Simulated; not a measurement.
Worked example: self-consistent single point of PtSe₂ (P1, 3 atoms in the cell) in the unnamed code.

Computed with PBE, PAW files (plane waves; the unnamed code).

The change in words: atoms moved at random. Reference geometry:
```
PtSe2
1.0
    1.81875    -3.15016     0.00000
    1.81875     3.15016     0.00000
    0.00000     0.00000     4.95402
Pt Se
1 2
Direct
  0.00000   0.00000   0.00000
  0.33333   0.66667   0.25500
  0.66667   0.33333   0.74500
```

Reference input (self-consistent single point, DFT, PBE, plane waves, PAW files): kpoints.mp_grid.grid = 8 8 5; hamiltonian.xc = pbe; hamiltonian.pseudopotentials = {kind: paw} (an earlier, softer set of the program's PAW files); scf.occupations.method = fermi_dirac; scf.occupations.width = 0.02 eV. This run's input differs from it in these lines:

Unnamed-code input:
```diff
@@ -7,5 +7,5 @@
   atoms:
-    - { symbol: Pt, position_ang: [0.000000, 0.000000, 0.000000] }
-    - { symbol: Se, position_ang: [1.818748, 1.050055, 1.263274] }
-    - { symbol: Se, position_ang: [1.818748, -1.050055, 3.690742] }
+    - { symbol: Pt, position_ang: [0.002961, 0.083309, -0.056704] }
+    - { symbol: Se, position_ang: [1.812188, 0.982105, 1.283363] }
+    - { symbol: Se, position_ang: [1.822345, -1.065411, 3.727357] }
 kpoints:
```

The program printed (abridged):

```
SCF iter   1: F=—  HF=-23463.618858 eV  |F-HF|=—  |Δ(HF+E_count)|=         —  Δρ=5.24e-2  dr2=7.80e-1  ethr=3.10e-3  ⟨swp⟩=5.6  Hψ=19033  notcnv=0
all-band conjugate gradients solve this SCF's bands
preconditioner: auto → Resta (q_TF=auto, 2.671 Å⁻¹)
SCF iter   2: F=—  HF=-23463.502745 eV  |F-HF|=—  |Δ(HF+E_count)|=   1.16e-1  Δρ=2.78e-2  dr2=2.10e-1  ethr=1.56e-3  ⟨swp⟩=2.0  Hψ=6848  notcnv=0  defer=104
   [... lines left out ...]
SCF iter   5: F=—  HF=-23463.470648 eV  |F-HF|=—  |Δ(HF+E_count)|=   2.18e-4  Δρ=2.69e-4  dr2=3.94e-5  ethr=7.40e-7  ⟨swp⟩=2.0  Hψ=9260  notcnv=0  defer=104
SCF iter   6: F=—  HF=-23463.470664 eV  |F-HF|=—  |Δ(HF+E_count)|=   1.56e-5  Δρ=5.91e-5  dr2=1.58e-6  ethr=7.89e-8  ⟨swp⟩=2.0  Hψ=8236  notcnv=0  defer=104
SCF iter   7: F=—  HF=-23463.470665 eV  |F-HF|=—  |Δ(HF+E_count)|=   1.19e-6  Δρ=2.38e-5  dr2=2.63e-7  ethr=3.16e-9  ⟨swp⟩=2.0  Hψ=8345  notcnv=0  defer=104
SCF iter   8: F=-23463.470666 eV  HF=-23463.470665 eV  |F-HF|=4.86e-8  |Δ(HF+E_count)|=   3.20e-7  Δρ=7.24e-6  dr2=3.23e-8  ethr=2.00e-10  ⟨swp⟩=7.8  Hψ=22437  notcnv=0
SCF 1 converged in 8 iterations: F = -23463.470666 eV  dr2 = 3.23e-8
Free energy (F): -23463.470666 eV
Internal energy: -23463.469672 eV  (E = F + TS)
E sigma→0 (E₀):  -23463.470169 eV
Entropy (-TS):   -0.000994 eV (-0.331 meV/atom)
Fermi energy:    14.444962 eV
--- Forces (eV/Å), atoms counted from 1 ---
  atom   1  Pt    -0.09597946    -2.39542309     1.55085549
  atom   2  Se     0.11024477     1.10798697     0.74957103
  atom   3  Se    -0.01426492     1.28744540    -2.30042156
--- Stress (GPa, compression-positive) ---
       20.879510       0.218646       0.398654
        0.218646      22.021905      -0.495788
        0.398654      -0.495789      14.603750
  P = ⅓ Tr σ = 19.1684 GPa (191.684 kbar)
  The stress holds the Pulay correction. Without it, at fixed plane waves, as pw.x and ABINIT print it: P = 19.1180 GPa
```

The run converged in 8 iterations. Against the reference run the free energy goes up by 79.8 meV/atom, the pressure goes from 16.96 to 19.17 GPa and the largest force goes from 1.220 to 2.855 eV/Å.

The starting cell has typed, rounded lattice constants, without a prior relaxation at this level. Its lattice was rescaled by a random factor within 2.5 % of one. For this run, on top of that: atoms moved at random. Spin polarisation is off. With a pressure of about 19 GPa the cell is away from its equilibrium volume at this level. Forces in this geometry exceed 1 eV/Å. The unnamed code's pressure includes its estimate of the finite-basis (Pulay) stress.
